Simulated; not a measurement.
V2N (space group P-31m, No. 162; a cell from a computed database, its experimental status unchecked)

```
V2N
1.0
    4.85008     0.00000     0.00000
   -2.42504     4.20029     0.00000
    0.00000     0.00000     4.49026
V N
6 3
Cartesian
  3.22232   0.00000   3.38073
  1.62776   0.00000   1.10953
 -1.61116   2.79061   3.38073
 -0.81388   1.40968   1.10953
  0.81388   1.40968   3.38073
  1.61116   2.79061   1.10953
  0.00000   0.00000   0.00000
  0.00000   2.80019   2.24513
  2.42504   1.40010   2.24513
```

Calculations: PBEsol (plane waves to 420 eV, PAW, no SOC). k-mesh 11×11×10 (Γ-centred); smearing 0.05 eV (Fermi–Dirac).

The volume per atom is 10.16 Å³ and the density comes out as 6.31 g/cm³. The band gap is zero and the total energy comes out as -2050.805 eV/atom (σ→0; compares only within this code and set-up).

No phonon test of stability was made. Seeded moments were not kept for the base. The final runs are not spin-polarised. An odd electron count without spin: V2N.

The program is an electronic-structure code.
